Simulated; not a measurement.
Start of a relaxation of Zr 2H (hh) (in a parent form that need not be the stable one):

```
CELL_PARAMETERS angstrom
      3.20319     0.00000     0.00000
     -1.60160     2.77405     0.00000
      0.00000     0.00000     5.23079
ATOMIC_POSITIONS crystal
  Zr 0.00000 0.00000 0.00000
  Zr 0.33333 0.66666 0.50000
```

Level of theory: PBE (plane waves to 420 eV, PAW). Spin–orbit coupling is left out. Its k-point mesh 21×21×11, Fermi–Dirac width 0.05 eV.

Held fixed: nothing of the cell; free forces relaxed under 0.01 eV/Å.

What does it relax into, and how much energy is released?

The energy falls by 0.004 eV, and the end has space group P6_3/mmc, which the start had and the run cannot lower.

```
CELL_PARAMETERS angstrom
      3.23175     0.00000     0.00000
     -1.61588     2.79878     0.00000
      0.00000     0.00000     5.17187
ATOMIC_POSITIONS crystal
  Zr 0.00000 0.00000 0.00000
  Zr 0.33333 0.66667 0.50000
```
